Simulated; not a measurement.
Response to strain in TiSi2

Consider TiSi$_{2}$ (space group Fddd, No. 70; a = 4.806 Å, b = 8.265 Å, c = 8.565 Å). Axes: x, y, z lie along a, b, c of the conventional cell.

Strains are applied to the cell and any free atomic positions relax; under biaxial strain the out-of-plane vector relaxes too; under stress the whole cell relaxes.

Level of theory: PBE (PAW; 420 eV plane waves; without spin-orbit coupling), earlier PAW set.

Notes on the quantities. energy relative to the base: free energy F; pressure: mean of the normal stresses, compression positive.

```csv
variant,energy relative to the base,pressure,shortest interatomic distance,space group
base,0 meV/atom,0.0 GPa,2.534 Å,Fddd (No. 70)
"biaxial strain −2.91 %, plane normal [001], relaxed out of plane",+27 meV/atom,7.4 GPa,2.527 Å,Fddd (No. 70)
"biaxial strain −0.52 %, plane normal [001], relaxed out of plane",+0.8 meV/atom,1.2 GPa,2.533 Å,Fddd (No. 70)
isotropic strain −5.29 %,+191 meV/atom,33.1 GPa,2.405 Å,Fddd (No. 70)
isotropic strain −2.69 %,+45 meV/atom,14.0 GPa,2.469 Å,Fddd (No. 70)
isotropic strain +4.09 %,___,___,2.633 Å,Fddd (No. 70)
uniaxial strain ε_yy = −1.61 %,+3.9 meV/atom,2.1 GPa,2.532 Å,Fddd (No. 70)
uniaxial strain ε_zz = +1.07 %,+2.0 meV/atom,-1.7 GPa,2.552 Å,Fddd (No. 70)
"uniaxial stress, 2 GPa tension along x",+0.6 meV/atom,–,2.536 Å,Fddd (No. 70)
tensor shear ε_xz = +3.30 %,+20 meV/atom,0.3 GPa,2.499 Å,C2/c (No. 15)
```

### Question
Some entries are withheld; estimate them.

### Answer

- isotropic strain +4.09 %, energy relative to the base: +83 meV/atom
- isotropic strain +4.09 %, pressure: -13.3 GPa

Without a gap, meshes like the base's 13×13×13 leave anisotropic stresses uncertain by several tenths of a GPa, and small strain energies with them. Beyond what the load breaks, stability against distortions was not tested. The final runs are not spin-polarised.
